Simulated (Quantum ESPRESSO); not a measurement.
Output of a Quantum ESPRESSO run (abridged):

```
     Message from routine setup:
     using ibrav=0 with symmetry is DISCOURAGED, use correct ibrav instead
     G-vector sticks info
     --------------------
     sticks:   dense  smooth     PW     G-vecs:    dense   smooth      PW
     Sum        1003     805    241                45939    32857    5265

     bravais-lattice index     =            0
     lattice parameter (alat)  =       8.5297  a.u.
     unit-cell volume          =     961.9470 (a.u.)^3
     number of atoms/cell      =            6
     number of atomic types    =            3
     number of electrons       =        30.00
     number of Kohn-Sham states=           19
     kinetic-energy cutoff     =      40.0000  Ry
     charge density cutoff     =     200.0000  Ry
     scf convergence threshold =      1.0E-09
     mixing beta               =       0.7000
     number of iterations used =            8  plain     mixing
     Exchange-correlation= SLA  PZ   NOGX NOGC
                           (   1   1   0   0   0   0   0)

     crystal axes: (cart. coord. in units of alat)
               a(1) = (   1.000000   0.000000   0.000000 )
               a(2) = (  -0.500000   0.866025   0.000000 )
               a(3) = (   0.000000   0.000000   1.789866 )

     reciprocal axes: (cart. coord. in units 2 pi/alat)
               b(1) = (  1.000000  0.577350 -0.000000 )
               b(2) = (  0.000000  1.154701  0.000000 )
               b(3) = (  0.000000 -0.000000  0.558701 )

     ./ba_lda_v1.uspp.F.UPF
     Pseudo is Ultrasoft + core correction, Zval = 10.0
     Using radial grid of  907 points,  7 beta functions with:
     Q(r) pseudized with  6 coefficients,  rinner =    1.700   1.700   1.700
                                                       1.700   1.700   1.700
                                                       1.700

     ./h_lda_v1.4.uspp.F.UPF
     Pseudo is Ultrasoft, Zval =  1.0
     Using radial grid of  615 points,  2 beta functions with:
     Q(r) pseudized with  8 coefficients,  rinner =    0.700

     ./i_lda_v1.uspp.F.UPF
     Pseudo is Ultrasoft + core correction, Zval =  7.0
     Using radial grid of  893 points,  6 beta functions with:
     Q(r) pseudized with  8 coefficients,  rinner =    1.500   1.500   1.500
                                                       1.500   1.500

     atomic species   valence    mass     pseudopotential
     Ba               10.00   137.32700     Ba( 1.00)
     H                 1.00     1.00800     H ( 1.00)
     I                 7.00   126.90450     I ( 1.00)

      6 Sym. Ops. (no inversion) found

   Cartesian axes

     site n.     atom                  positions (alat units)
         1        Ba     tau(   1) = (   0.5000000   0.2886751   1.2366347  )
         2        Ba     tau(   2) = (  -0.0000000   0.5773503   0.5643090  )
         3        H      tau(   3) = (   0.5000000   0.2886751   0.6373714  )
         4        H      tau(   4) = (  -0.0000000   0.5773503   1.1524949  )
         5        H      tau(   5) = (   0.0000000   0.0000000   0.8949331  )
         6        I      tau(   6) = (   0.0000000   0.0000000   0.0000000  )

     number of k points=     6
                       cart. coord. in units 2pi/alat
        k(    1) = (   0.0000000   0.0000000   0.0000000), wk =   0.1111111
        k(    2) = (   0.0000000   0.0000000  -0.2793505), wk =   0.1111111
        k(    3) = (   0.0000000   0.3849002   0.0000000), wk =   0.6666667
        k(    4) = (   0.0000000   0.3849002  -0.2793505), wk =   0.6666667
        k(    5) = (   0.3333333   0.5773503   0.0000000), wk =   0.2222222
        k(    6) = (   0.3333333   0.5773503  -0.2793505), wk =   0.2222222

     Dense  grid:    45939 G-vectors     FFT dimensions: (  40,  40,  72)

     Smooth grid:    32857 G-vectors     FFT dimensions: (  36,  36,  64)

     Initial potential from superposition of free atoms

     starting charge      29.9745, renormalised to      30.0000

     negative rho (up, down):  1.973E-01 0.000E+00

     Self-consistent Calculation

     iteration #  1     ecut=    40.00 Ry     beta= 0.70
     Davidson diagonalization with overlap
     ethr =  1.00E-02,  avg # of iterations =  2.0

     negative rho (up, down):  1.882E-01 0.000E+00

     total energy              =    -209.12110601 Ry
     estimated scf accuracy    <       0.36590683 Ry

     iteration #  2     ecut=    40.00 Ry     beta= 0.70
     Davidson diagonalization with overlap
     ethr =  1.22E-03,  avg # of iterations =  3.5

     negative rho (up, down):  1.856E-01 0.000E+00

     total energy              =    -209.19802377 Ry
     estimated scf accuracy    <       0.13186889 Ry

     iteration #  3     ecut=    40.00 Ry     beta= 0.70
     Davidson diagonalization with overlap
     ethr =  4.40E-04,  avg # of iterations =  2.3

     negative rho (up, down):  1.840E-01 0.000E+00

     total energy              =    -209.23468409 Ry
     estimated scf accuracy    <       0.00851903 Ry

   [... 5 blocks of this kind left out ...]

     iteration #  9     ecut=    40.00 Ry     beta= 0.70
     Davidson diagonalization with overlap
     ethr =  5.92E-11,  avg # of iterations =  2.8

     negative rho (up, down):  1.825E-01 0.000E+00

     total energy              =    -209.23637923 Ry
     estimated scf accuracy    <          1.1E-09 Ry

     iteration # 10     ecut=    40.00 Ry     beta= 0.70
     Davidson diagonalization with overlap
     ethr =  3.55E-12,  avg # of iterations =  2.7

     negative rho (up, down):  1.825E-01 0.000E+00

     End of self-consistent calculation

          k = 0.0000 0.0000 0.0000 (  4141 PWs)   bands (ev):

   -21.3815 -21.2866  -7.7205  -6.4031  -6.3788  -6.3788  -6.3647  -6.2524
    -6.2524   2.1583   2.3936   3.5681   3.5681   3.8389   6.0284   8.3674
     8.5829   8.5829   8.7052

          k = 0.0000 0.0000-0.2794 (  4086 PWs)   bands (ev):

   -21.3802 -21.2880  -7.6021  -6.9119  -6.3798  -6.3798  -6.2512  -6.2512
    -5.9487   1.5037   3.2756   3.5497   3.5497   3.7466   6.0735   8.4085
     8.4085   8.4656   9.2318

   [... 4 blocks of this kind left out ...]

     highest occupied, lowest unoccupied level (ev):     6.0735    8.2035

!    total energy              =    -209.23637923 Ry
     estimated scf accuracy    <          3.0E-10 Ry

     The total energy is the sum of the following terms:
     one-electron contribution =     -12.29603978 Ry
     hartree contribution      =      16.86877687 Ry
     xc contribution           =    -104.94680552 Ry
     ewald contribution        =    -108.86231080 Ry

     convergence has been achieved in  10 iterations

     negative rho (up, down):  1.825E-01 0.000E+00

     Forces acting on atoms (cartesian axes, Ry/au):

     atom    1 type  1   force =     0.00000000   -0.00000000   -0.00799630
     atom    2 type  1   force =     0.00000000    0.00000000    0.00280143
     atom    3 type  2   force =     0.00000000   -0.00000000    0.00325123
     atom    4 type  2   force =     0.00000000    0.00000000   -0.00035101
     atom    5 type  2   force =     0.00000000    0.00000000    0.00099852
     atom    6 type  3   force =     0.00000000    0.00000000    0.00129612

     Total force =     0.009228     Total SCF correction =     0.000056

     negative rho (up, down):  1.825E-01 0.000E+00
          total   stress  (Ry/bohr**3)                   (kbar)     P=      -25.15
  -0.00016148  -0.00000000   0.00000000          -23.75       -0.00        0.00
  -0.00000000  -0.00016148   0.00000000           -0.00      -23.75        0.00
   0.00000000   0.00000000  -0.00019001            0.00        0.00      -27.95

   JOB DONE.
```

Problem. Reconstruct the input of this run.

Solution. Other spellings and defaults could give the same log, and not every line can be read from it. The input that was run (DFT, LDA (PZ), plane waves, GBRV 1.5 ultrasoft (LDA) pseudopotentials):

```fortran
&CONTROL
    calculation = 'scf'
    prefix = 'Ba2H3I'
    outdir = './out'
    pseudo_dir = './'
    tprnfor = .true.
    tstress = .true.
/
&SYSTEM
    ibrav = 0
    nat = 6
    ntyp = 3
    ecutwfc = 40
    ecutrho = 200
    occupations = 'fixed'
    nbnd = 19
/
&ELECTRONS
    conv_thr = 1.0d-9
    mixing_beta = 0.7
/
ATOMIC_SPECIES
Ba   137.3270  ba_lda_v1.uspp.F.UPF
H      1.0080  h_lda_v1.4.uspp.F.UPF
I    126.9045  i_lda_v1.uspp.F.UPF
CELL_PARAMETERS {angstrom}
   4.5137183155     0.0000000000     0.0000000000
  -2.2568591578     3.9089947268     0.0000000000
   0.0000000000     0.0000000000     8.0789520000
ATOMIC_POSITIONS {crystal}
Ba    0.6666666667    0.3333333333    0.6909090000
Ba    0.3333333333    0.6666666667    0.3152800000
H     0.6666666667    0.3333333333    0.3561000000
H     0.3333333333    0.6666666667    0.6439000000
H     0.0000000000    0.0000000000    0.5000000000
I     0.0000000000    0.0000000000    0.0000000000
K_POINTS {automatic}
3 3 2  0 0 0
```

The starting cell comes from a database of computed structures (which also holds hypothetical and non-ambient phases and stackings), without a prior relaxation at this level. Its lattice was rescaled by up to half a per cent. One atom was moved a little off its site on purpose. Spin-orbit coupling is off. Another mesh or the band path of this cell gives a smaller gap, so this value is not converged in the mesh.
